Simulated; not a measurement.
```
CELL_PARAMETERS angstrom
     -6.49120     6.49296     6.49497
      6.48692    -6.47488     6.47262
      6.50123     6.48491    -6.47689
ATOMIC_POSITIONS crystal
  Sn 0.00021 0.24883 0.75342
  Sn 0.01582 0.51452 0.51557
  Sn 0.99098 0.75482 0.24993
  Sn 0.26419 0.99916 0.76422
  Ge 0.99385 0.99824 0.99688
  Sn 0.26391 0.26459 0.51183
  Sn 0.24782 0.49936 0.24952
  Ge 0.49363 0.73986 0.75261
  Sn 0.24849 0.75032 0.98622
  Sn 0.49693 0.99567 0.49889
  Sn 0.49913 0.24962 0.23634
  Sn 0.73601 0.50677 0.74882
  Sn 0.50924 0.50007 0.99707
  Sn 0.75013 0.75201 0.49287
  Sn 0.75184 0.98706 0.24613
  Sn 0.73847 0.24353 0.00047
  Sn 0.25591 0.50338 0.00023
  Ge 0.26841 0.75269 0.75328
  Sn 0.24965 0.00369 0.50678
  Ge 0.50077 0.25141 0.99682
  Sn 0.23944 0.23846 0.23863
  Ge 0.49869 0.51287 0.75386
  Sn 0.49944 0.74549 0.51272
  Sn 0.74355 0.98335 0.98713
  Sn 0.50115 0.99752 0.24530
  Sn 0.74598 0.25427 0.75231
  Sn 0.75052 0.50103 0.49791
  Sn 0.99759 0.75970 0.99712
  Ge 0.74608 0.74446 0.24652
  Sn 0.00440 0.99658 0.75954
  Sn 0.00233 0.24971 0.50068
  Sn 0.99543 0.50098 0.25037
```

The mixing enthalpy is taken against the end members in the diamond type, relaxed in the same cell and mesh.

Calculation: PBE (plane waves to 420 eV, PAW). Spin–orbit coupling is left out. Its k-point mesh 3×3×3, Fermi–Dirac width 0.01 eV.

**Question.** Give the composition and order of this alloy cell, and its volume, bond lengths, mixing enthalpy and gap.

**Answer.** A 32-atom cell of (Ge,Sn) started in the diamond structure, site fractions Ge 0.188, Sn 0.812, short-range order -0.03 among the nearest mixed sites of the first mixed sublattice (0 is random, a negative value favours unlike neighbours), space group P1 at the end.
volume per atom: 34.15 Å³
Sn–Sn bonds (within 1.22 times the sum of covalent radii): 2.867 Å on average, from 2.837 to 2.900 (42)
Ge–Sn bonds (within 1.22 times the sum of covalent radii): 2.722 Å on average, from 2.691 to 2.759 (20)
Ge–Ge bonds (within 1.22 times the sum of covalent radii): 2.579 Å on average, from 2.571 to 2.587 (2)
mixing enthalpy per site of the mixed sublattice: 25 meV
departure of the mean lattice parameter from Vegard's line: under 0.15 %, inside the noise of the relaxations
PBE gap over the mesh and listed points off it: closed or nearly so
